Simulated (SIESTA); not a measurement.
**Input and output of a self-consistent single point for Sn (Imma, 2 atoms in the cell) (SIESTA)**

Level of theory: GGA PBE, numerical atomic orbitals DZP, PseudoDojo PBE standard norm-conserving potentials (rewritten from UPF to PSML) run with SIESTA 5.4.2.

This input was run:

```
# files in the folder: Sn.psml (PseudoDojo PBE standard)
SystemName  Sn
SystemLabel Sn

NumberOfAtoms                2
NumberOfSpecies              1
%block ChemicalSpeciesLabel
  1 50 Sn
%endblock ChemicalSpeciesLabel
LatticeConstant              1.0 Ang
%block LatticeVectors
    -2.923745000    2.923745000    1.594770000
     2.923745000   -2.923745000    1.594770000
     2.923745000    2.923745000   -1.594770000
%endblock LatticeVectors
AtomicCoordinatesFormat      ScaledCartesian
%block AtomicCoordinatesAndAtomicSpecies
     2.923745000    0.000000000    0.847384229  1
     0.000000000    0.000000000    0.000000000  1
%endblock AtomicCoordinatesAndAtomicSpecies

XC.functional                GGA
XC.authors                   PBE
PAO.BasisSize                DZP
PAO.EnergyShift              0.01 Ry
MeshCutoff                   400 Ry
%block kgrid.MonkhorstPack
    6   0   0  0.0
    0   6   0  0.0
    0   0   6  0.0
%endblock kgrid.MonkhorstPack
OccupationFunction           MP
OccupationMPOrder            0
ElectronicTemperature        1160.45 K

MaxSCFIterations             150
SCF.Mixer.Method             Pulay
SCF.Mixer.Weight             0.1
SCF.Mixer.History            6
SCF.DM.Tolerance             1.0E-04
Diag.ParallelOverK           true
WriteForces                  true
Charge.Mulliken              end
```

Output, abridged:

```
reinit: Reading from file input.fdf

reinit: System Name: Sn
reinit: System Label: Sn

coor:   Atomic-coordinates input format  =     Cartesian coordinates
coor:                                          (in units of alat)

siesta: Atomic coordinates (Bohr) and species
siesta:      5.52508   0.00000   1.60132  1        1
siesta:      0.00000   0.00000   0.00000  1        2

siesta: System type = bulk

initatomlists: Number of atoms, orbitals, and projectors:      2    36    64

siesta: ******************** Simulation parameters ****************************
redata: Spin configuration                          = none
redata: Time-Reversal Symmetry                      = T
redata: Number of Atomic Species                    =        1
redata: Mesh Cutoff                                 =   400.0000 Ry
redata: Net charge of the system                    =     0.0000 |e|
redata: Min. number of SCF Iter                     =        0
redata: Max. number of SCF Iter                     =      150
redata: SCF convergence failure will abort job
redata: SCF mix quantity                            = Hamiltonian
redata: Mix DM or H after convergence               =   F
redata: Recompute H after scf cycle                 =   F
redata: Mix DM in first SCF step                    =   T
redata: No kicks to SCF
redata: DM Mixing Weight for Kicks                  =     0.5000
redata: Require Harris convergence for SCF          =   F
redata: Harris energy tolerance for SCF             =     0.000100 eV
redata: Require DM convergence for SCF              =   T
redata: DM tolerance for SCF                        =     0.000100
redata: Require EDM convergence for SCF             =   F
redata: EDM tolerance for SCF                       =     0.001000 eV
redata: Require H convergence for SCF               =   T
redata: Hamiltonian tolerance for SCF               =     0.001000 eV
redata: Require (free) Energy convergence for SCF   =   F
redata: (free) Energy tolerance for SCF             =     0.000100 eV
redata: Using DFT-D3 dispersion                     =   F
redata: Using Saved Data (generic)                  =   F
redata: Method of Calculation                       = Diagonalization
redata: Electronic Temperature                      =  1160.4500 K
redata: Number of TDED substeps                     =        3
redata: Dynamics option                             = Single-point calculation
redata: Save all siesta data in one NC              =   F
redata: ***********************************************************************

%block SCF.Mixers
  Pulay
%endblock SCF.Mixers

%block SCF.Mixer.Pulay
  # Mixing method
  method pulay
  variant stable

  # Mixing options
  weight 0.1000
  weight.linear 0.1000
  history 6
%endblock SCF.Mixer.Pulay

DM_history_depth set to one: no extrapolation allowed by default for geometry relaxation
Size of DM history Fstack: 1
Total number of electrons:    28.000000
Total ionic charge:    28.000000

* ProcessorY, Blocksize:    1  37

* Orbital distribution balance (max,min):    36    36

k-point displ. along   1 input, could be:     0.00    0.50
k-point displ. along   2 input, could be:     0.00    0.50
k-point displ. along   3 input, could be:     0.00    0.50
 Kpoints in:          144 . Kpoints trimmed:          132

siesta: k-grid: Number of k-points = 132
siesta: k-points from Monkhorst-Pack grid
siesta: k-cutoff (effective) =     9.569 Ang
siesta: k-point supercell and displacements
siesta: k-grid:     6     0     0      0.000
siesta: k-grid:     0     6     0      0.000
siesta: k-grid:     0     0     6      0.000

diag: Algorithm                                     = D&C
diag: Parallel over k                               =   F
diag: Use parallel 2D distribution                  =   F
diag: Parallel block-size                           = 37
diag: Parallel distribution                         =     1 x     1
diag: Used triangular part                          = Lower
diag: Absolute tolerance                            =  0.100E-15
diag: Orthogonalization factor                      =  0.100E-05
diag: Memory factor                                 =  1.0000

superc: Internal auxiliary supercell:     7 x     7 x     5  =     245
superc: Number of atoms, orbitals, and projectors:    490   8820  15680

                        Single-point calculation

superc: Internal auxiliary supercell:     7 x     7 x     5  =     245
superc: Number of atoms, orbitals, and projectors:    490   8820  15680

outcell: Unit cell vectors (Ang):
       -2.923745    2.923745    1.594770
        2.923745   -2.923745    1.594770
        2.923745    2.923745   -1.594770

outcell: Cell vector modules (Ang)   :    4.431688    4.431688    4.431688
outcell: Cell angles (23,13,12) (deg):     97.4405     97.4405    137.8173
outcell: Cell volume (Ang**3)        :     54.5302
new_DM -- step:     1
Initializing Density Matrix...

Attempting to read DM from file... Failed...
DM filled with atomic data:

InitMesh: MESH = 50 x 50 x 64 = 160000
InitMesh: Mesh cutoff (required, used) =   400.000   404.141 Ry

stepf: Methfessel-Paxton step function
       Using Hermite-Gauss polynomials of order  0

        iscf     Eharris(eV)        E_KS(eV)     FreeEng(eV)     dDmax    Ef(eV) dHmax(eV)
   scf:    1    -4288.368764    -4288.410534    -4288.415224  0.844567 -3.140568  2.862303
   scf:    2    -4288.534619    -4288.473240    -4288.477942  0.017639 -3.170912  2.463945
   scf:    3    -4288.773438    -4288.645861    -4288.651809  0.099264 -3.365834  0.040257
   scf:    4    -4288.645746    -4288.645820    -4288.651835  0.002779 -3.371638  0.034480
   scf:    5    -4288.645930    -4288.645880    -4288.651872  0.002386 -3.368546  0.005255
   scf:    6    -4288.645885    -4288.645883    -4288.651873  0.000295 -3.369092  0.001657
   scf:    7    -4288.645893    -4288.645888    -4288.651873  0.000064 -3.368960  0.000143

SCF Convergence by DM+H criterion
max |DM_out - DM_in|         :     0.0000635578
max |H_out - H_in|      (eV) :     0.0001431726
SCF cycle converged after 7 iterations

Using DM_out to compute the final energy and forces

siesta: E_KS(eV) =            -4288.6459

siesta: E_KS - E_eggbox =     -4288.6459

siesta: Atomic forces (eV/Ang):
     1    0.000055    0.000115   -0.034073
     2   -0.000086    0.000087    0.033979
   Tot   -0.000030    0.000202   -0.000094
   Max    0.034073
   Res    0.019645    sqrt( Sum f_i^2 / 3N )
   Max    0.034073    constrained

Stress tensor Voigt[x,y,z,yz,xz,xy] (kbar):      -34.23      -41.00       -5.95        0.01        0.01        0.22
(Free)E + p*V (eV/cell)    -4287.7309
Target enthalpy (eV/cell)    -4288.6519

siesta: Program's energy decomposition (eV):
siesta: Ebs     =      -567.155395
siesta: Eions   =      3641.738807
siesta: Ena     =       127.191758
siesta: Ekin    =      2545.807621
siesta: Enl     =     -2122.060861
siesta: Eso     =         0.000000
siesta: Edftu   =         0.000000
siesta: DEna    =         2.100754
siesta: DUscf   =         0.533753
siesta: DUext   =         0.000000
siesta: Ex      =     -1131.781160
siesta: Ec      =       -68.698945
siesta: Exc     =     -1200.480105
siesta: Eharris =     -4288.645893
siesta: Etot    =     -4288.645888
siesta: FreeEng =     -4288.651873

siesta: Stress tensor (static) (eV/Ang**3):
siesta:    -0.021364    0.000138    0.000008
siesta:     0.000138   -0.025589    0.000009
siesta:     0.000008    0.000009   -0.003712

siesta: Cell volume =         54.530193 Ang**3

siesta: Pressure (static):
siesta:                Solid            Molecule  Units
siesta:           0.00018394          0.00018584  Ry/Bohr**3
siesta:           0.01688849          0.01706348  eV/Ang**3
siesta:          27.05834542         27.33870879  kBar

mulliken: Atomic and Orbital Populations:

Species: Sn
Atom  Qatom  Qorb
               5s      5s      5py     5pz     5px     5py     5pz     5px
               4dxy    4dyz    4dz2    4dxz    4dx2-y2 5dxy    5dyz    5dz2
               5dxz    5dx2-y2
   1 14.000   1.319   0.190   0.467   0.407   0.475   0.186   0.172   0.179
              2.014   2.007   2.001   2.007   2.002   0.044   0.084   0.162

              0.092   0.191
   2 14.000   1.319   0.190   0.467   0.407   0.475   0.186   0.172   0.179
              2.014   2.007   2.001   2.007   2.002   0.044   0.084   0.162

              0.092   0.191

mulliken: Qtot =       28.000

Mulliken Atomic Populations:
Atom #   charge [q] valence [e]  Species
     1    -0.000012   14.000012  Sn
     2     0.000012   13.999988  Sn
 Total    -0.000000
```

The run converged in 7 iterations.

The starting cell has typed, rounded lattice constants, without a prior relaxation at this level. Its lattice was rescaled by up to half a per cent. One atom was moved a little off its site on purpose. Values carry the incompleteness of an atom-centred basis.
